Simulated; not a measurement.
The starting structures come from a database of crystals and need not be the phases stable at ambient conditions.

By PBEsol, the system below comes out a metal.

Crystal: Ti2N (P4_2/mnm, anti-rutile, not sure to be the ambient phase, 6 atoms a cell, 12.3 Å³ an atom, -5 GPa at this level); planes in its conventional cell.

Method: PBEsol (plane waves, PAW).

G/A = (e²/h) × open channels of both spins per area, as a mean over 0.1 eV about the Fermi level, without spin-orbit coupling, for the cells as given.

```tsv
plane	area (Å²)	G/A (10¹⁵ S/m²)
(100)	15.0	0.44
(110)	21.2	[?]
(001)	24.4	[?]
```

Problem. What belongs in the gaps?

Solution. 
- (110), G/A (10¹⁵ S/m²): 0.45
- (001), G/A (10¹⁵ S/m²): 0.81
